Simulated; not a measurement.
A structure of Co-slab on AlN(0001), H below, bare-slab (a run towards one local minimum of the spacing) (layers strained to one cell; started ferromagnetic) off equilibrium:

```yaml
crystal:
  lattice:
    - [6.17887, 0.00000, 0.00000]
    - [-3.08943, 5.35106, 0.00000]
    - [0.00000, 0.00000, 33.46700]
  atoms:
    - { symbol: N, position: [0.16667, 0.33333, 0.30030] }
    - { symbol: N, position: [0.16667, 0.83333, 0.30030] }
    - { symbol: N, position: [0.66667, 0.33333, 0.30030] }
    - { symbol: N, position: [0.66667, 0.83333, 0.30030] }
    - { symbol: Al, position: [0.33333, 0.16667, 0.32302] }
    - { symbol: Al, position: [0.33333, 0.66667, 0.32302] }
    - { symbol: Al, position: [0.83333, 0.16667, 0.32302] }
    - { symbol: Al, position: [0.83333, 0.66667, 0.32302] }
    - { symbol: N, position: [0.33333, 0.16667, 0.38129] }
    - { symbol: N, position: [0.33333, 0.66667, 0.38129] }
    - { symbol: N, position: [0.83333, 0.16667, 0.38129] }
    - { symbol: N, position: [0.83333, 0.66667, 0.38129] }
    - { symbol: Al, position: [0.16667, 0.33333, 0.40402] }
    - { symbol: Al, position: [0.16667, 0.83333, 0.40402] }
    - { symbol: Al, position: [0.66667, 0.33333, 0.40402] }
    - { symbol: Al, position: [0.66667, 0.83333, 0.40402] }
    - { symbol: N, position: [0.16667, 0.33333, 0.46228] }
    - { symbol: N, position: [0.16667, 0.83333, 0.46228] }
    - { symbol: N, position: [0.66667, 0.33333, 0.46228] }
    - { symbol: N, position: [0.66667, 0.83333, 0.46228] }
    - { symbol: Al, position: [0.33333, 0.16667, 0.48501] }
    - { symbol: Al, position: [0.33333, 0.66667, 0.48501] }
    - { symbol: Al, position: [0.83333, 0.16667, 0.48501] }
    - { symbol: Al, position: [0.83333, 0.66667, 0.48501] }
    - { symbol: H, position: [0.16667, 0.33333, 0.26892] }
    - { symbol: H, position: [0.16667, 0.83333, 0.26892] }
    - { symbol: H, position: [0.66667, 0.33333, 0.26892] }
    - { symbol: H, position: [0.66667, 0.83333, 0.26892] }
    - { symbol: Co, position: [0.38095, 0.47619, 0.55224], spin: 1.7 }
    - { symbol: Co, position: [0.52381, 0.90476, 0.55224], spin: 1.7 }
    - { symbol: Co, position: [0.66667, 0.33333, 0.55224], spin: 1.7 }
    - { symbol: Co, position: [0.80952, 0.76191, 0.55224], spin: 1.7 }
    - { symbol: Co, position: [0.95238, 0.19048, 0.55224], spin: 1.7 }
    - { symbol: Co, position: [0.09524, 0.61905, 0.55224], spin: 1.7 }
    - { symbol: Co, position: [0.23809, 0.04762, 0.55224], spin: 1.7 }
    - { symbol: Co, position: [0.42857, 0.28571, 0.61185], spin: 1.7 }
    - { symbol: Co, position: [0.57143, 0.71429, 0.61185], spin: 1.7 }
    - { symbol: Co, position: [0.71429, 0.14286, 0.61185], spin: 1.7 }
    - { symbol: Co, position: [0.85714, 0.57143, 0.61185], spin: 1.7 }
    - { symbol: Co, position: [0.00000, 0.00000, 0.61185], spin: 1.7 }
    - { symbol: Co, position: [0.14286, 0.42857, 0.61185], spin: 1.7 }
    - { symbol: Co, position: [0.28571, 0.85714, 0.61185], spin: 1.7 }
    - { symbol: Co, position: [0.38095, 0.47619, 0.67146], spin: 1.7 }
    - { symbol: Co, position: [0.52381, 0.90476, 0.67146], spin: 1.7 }
    - { symbol: Co, position: [0.66667, 0.33333, 0.67146], spin: 1.7 }
    - { symbol: Co, position: [0.80952, 0.76191, 0.67146], spin: 1.7 }
    - { symbol: Co, position: [0.95238, 0.19048, 0.67146], spin: 1.7 }
    - { symbol: Co, position: [0.09524, 0.61905, 0.67146], spin: 1.7 }
    - { symbol: Co, position: [0.23809, 0.04762, 0.67146], spin: 1.7 }
    - { symbol: Co, position: [0.42857, 0.28571, 0.73107], spin: 1.7 }
    - { symbol: Co, position: [0.57143, 0.71429, 0.73107], spin: 1.7 }
    - { symbol: Co, position: [0.71429, 0.14286, 0.73107], spin: 1.7 }
    - { symbol: Co, position: [0.85714, 0.57143, 0.73107], spin: 1.7 }
    - { symbol: Co, position: [0.00000, 0.00000, 0.73107], spin: 1.7 }
    - { symbol: Co, position: [0.14286, 0.42857, 0.73107], spin: 1.7 }
    - { symbol: Co, position: [0.28571, 0.85714, 0.73107], spin: 1.7 }
```

These are PBE+D3(BJ) (plane waves to 420 eV, PAW) values and carry that method's errors. No spin–orbit coupling. Its k-point mesh 6×6×1, Fermi–Dirac width 0.05 eV. A dipole correction is on.

Question: What forces act on the atoms (eV/Å, in the order given)?

Answer: 
```csv
atom,Fx,Fy,Fz
N1,0.000,-0.002,0.854
N2,-0.001,0.001,0.854
N3,0.000,0.000,0.854
N4,0.001,0.001,0.854
Al5,0.003,0.001,0.077
Al6,0.000,0.000,0.087
Al7,-0.002,0.002,0.077
Al8,-0.001,-0.003,0.077
N9,0.010,0.001,-0.700
N10,0.000,0.000,-0.730
N11,-0.006,0.008,-0.700
N12,-0.004,-0.009,-0.700
Al13,0.007,0.015,0.578
Al14,0.010,-0.014,0.578
Al15,0.000,0.000,0.574
Al16,-0.017,-0.002,0.578
N17,0.051,0.043,-1.195
N18,0.011,-0.066,-1.195
N19,0.000,0.000,-1.002
N20,-0.062,0.023,-1.195
Al21,-0.027,0.224,-0.973
Al22,0.000,0.000,-0.648
Al23,-0.181,-0.135,-0.973
Al24,0.208,-0.089,-0.973
H25,0.000,-0.001,0.862
H26,-0.001,0.000,0.862
H27,0.000,0.000,0.862
H28,0.001,0.001,0.862
Co29,0.081,-0.057,-0.430
Co30,0.009,0.098,-0.430
Co31,0.000,0.000,-0.668
Co32,-0.091,0.291,0.309
Co33,0.298,-0.066,0.309
Co34,-0.090,-0.041,-0.430
Co35,-0.206,-0.224,0.309
Co36,-0.053,-0.065,-0.447
Co37,-0.042,0.005,-0.359
Co38,0.083,-0.014,-0.447
Co39,-0.030,0.079,-0.447
Co40,0.000,0.000,-0.139
Co41,0.025,0.033,-0.359
Co42,0.016,-0.039,-0.359
Co43,0.006,-0.005,0.373
Co44,0.001,0.007,0.373
Co45,0.000,0.000,0.383
Co46,-0.005,0.005,0.388
Co47,0.007,0.001,0.388
Co48,-0.007,-0.002,0.373
Co49,-0.002,-0.006,0.388
Co50,0.001,-0.005,0.347
Co51,-0.001,-0.002,0.342
Co52,0.004,0.003,0.347
Co53,-0.004,0.002,0.347
Co54,0.000,0.000,0.351
Co55,-0.001,0.002,0.342
Co56,0.002,0.000,0.342
```
